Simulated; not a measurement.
Start of a relaxation of AlN (wurtzite start, 64-atom cell) (held in this type by symmetry, stable or not):

```xyz
64
Lattice="6.2600 0.0000 0.0000 0.0000 10.8426 0.0000 0.0000 0.0000 10.0400" Properties=species:S:1:pos:R:3 pbc="T T T"
Al     0.0000     1.8071     0.0000
Al     0.0000     1.8071     5.0200
Al     3.1300     1.8071     0.0000
Al     3.1300     1.8071     5.0200
Al     1.5650     4.5178     0.0000
Al     1.5650     4.5178     5.0200
Al     0.0000     7.2284     0.0000
Al     0.0000     7.2284     5.0200
Al     4.6950     4.5178     0.0000
Al     4.6950     4.5178     5.0200
Al     3.1300     7.2284     0.0000
Al     3.1300     7.2284     5.0200
Al     1.5650     9.9391     0.0000
Al     1.5650     9.9391     5.0200
Al     4.6950     9.9391     0.0000
Al     4.6950     9.9391     5.0200
Al     1.5650     0.9035     2.5100
Al     1.5650     0.9035     7.5300
Al     4.6950     0.9035     2.5100
Al     4.6950     0.9035     7.5300
Al     3.1300     3.6142     2.5100
Al     3.1300     3.6142     7.5300
Al     1.5650     6.3249     2.5100
Al     1.5650     6.3249     7.5300
Al     0.0000     3.6142     2.5100
Al     0.0000     3.6142     7.5300
Al     4.6950     6.3249     2.5100
Al     4.6950     6.3249     7.5300
Al     3.1300     9.0355     2.5100
Al     3.1300     9.0355     7.5300
Al     6.2600     9.0355     2.5100
Al     6.2600     9.0355     7.5300
N      0.0000     1.8071     1.8875
N      0.0000     1.8071     6.9075
N      3.1300     1.8071     1.8875
N      3.1300     1.8071     6.9075
N      1.5650     4.5178     1.8875
N      1.5650     4.5178     6.9075
N      0.0000     7.2284     1.8875
N      0.0000     7.2284     6.9075
N      4.6950     4.5178     1.8875
N      4.6950     4.5178     6.9075
N      3.1300     7.2284     1.8875
N      3.1300     7.2284     6.9075
N      1.5650     9.9391     1.8875
N      1.5650     9.9391     6.9075
N      4.6950     9.9391     1.8875
N      4.6950     9.9391     6.9075
N      1.5650     0.9035     4.3975
N      1.5650     0.9035     9.4175
N      4.6950     0.9035     4.3975
N      4.6950     0.9035     9.4175
N      3.1300     3.6142     4.3975
N      3.1300     3.6142     9.4175
N      1.5650     6.3249     4.3975
N      1.5650     6.3249     9.4175
N      0.0000     3.6142     4.3975
N      0.0000     3.6142     9.4175
N      4.6950     6.3249     4.3975
N      4.6950     6.3249     9.4175
N      3.1300     9.0355     4.3975
N      3.1300     9.0355     9.4175
N      6.2600     9.0355     4.3975
N      6.2600     9.0355     9.4175
```

These are PBE (plane waves to 420 eV, PAW) values and carry that method's errors. No spin–orbit coupling. Its k-point mesh 3×2×2, Fermi–Dirac width 0.01 eV.

Held fixed: nothing of the cell; free forces relaxed under 0.03 eV/Å.

Problem. What does it relax into, and how much energy is released?

Solution. The energy falls by 0.151 eV, and the end has space group P6_3mc, which the start had and the run cannot lower.

```xyz
64
Lattice="6.2608 0.0000 0.0000 0.0000 10.8428 0.0000 0.0000 0.0000 10.0359" Properties=species:S:1:pos:R:3 pbc="T T T"
Al     0.0000     1.8071    -0.0139
Al     0.0000     1.8071     5.0040
Al     3.1304     1.8071    -0.0139
Al     3.1304     1.8071     5.0040
Al     1.5652     4.5178    -0.0139
Al     1.5652     4.5178     5.0040
Al     0.0000     7.2285    -0.0139
Al     0.0000     7.2285     5.0040
Al     4.6956     4.5178    -0.0139
Al     4.6956     4.5178     5.0040
Al     3.1304     7.2285    -0.0139
Al     3.1304     7.2285     5.0040
Al     1.5652     9.9392    -0.0139
Al     1.5652     9.9392     5.0040
Al     4.6956     9.9392    -0.0139
Al     4.6956     9.9392     5.0040
Al     1.5652     0.9036     2.4950
Al     1.5652     0.9036     7.5130
Al     4.6956     0.9036     2.4950
Al     4.6956     0.9036     7.5130
Al     3.1304     3.6143     2.4950
Al     3.1304     3.6143     7.5130
Al     1.5652     6.3250     2.4950
Al     1.5652     6.3250     7.5130
Al     0.0000     3.6143     2.4950
Al     0.0000     3.6143     7.5130
Al     4.6956     6.3250     2.4950
Al     4.6956     6.3250     7.5130
Al     3.1304     9.0357     2.4950
Al     3.1304     9.0357     7.5130
Al     6.2608     9.0357     2.4950
Al     6.2608     9.0357     7.5130
N      0.0000     1.8071     1.9007
N      0.0000     1.8071     6.9186
N      3.1304     1.8071     1.9007
N      3.1304     1.8071     6.9186
N      1.5652     4.5178     1.9007
N      1.5652     4.5178     6.9186
N      0.0000     7.2285     1.9007
N      0.0000     7.2285     6.9186
N      4.6956     4.5178     1.9007
N      4.6956     4.5178     6.9186
N      3.1304     7.2285     1.9007
N      3.1304     7.2285     6.9186
N      1.5652     9.9392     1.9007
N      1.5652     9.9392     6.9186
N      4.6956     9.9392     1.9007
N      4.6956     9.9392     6.9186
N      1.5652     0.9036     4.4096
N      1.5652     0.9036     9.4276
N      4.6956     0.9036     4.4096
N      4.6956     0.9036     9.4276
N      3.1304     3.6143     4.4096
N      3.1304     3.6143     9.4276
N      1.5652     6.3250     4.4096
N      1.5652     6.3250     9.4276
N      0.0000     3.6143     4.4096
N      0.0000     3.6143     9.4276
N      4.6956     6.3250     4.4096
N      4.6956     6.3250     9.4276
N      3.1304     9.0357     4.4096
N      3.1304     9.0357     9.4276
N      6.2608     9.0357     4.4096
N      6.2608     9.0357     9.4276
```
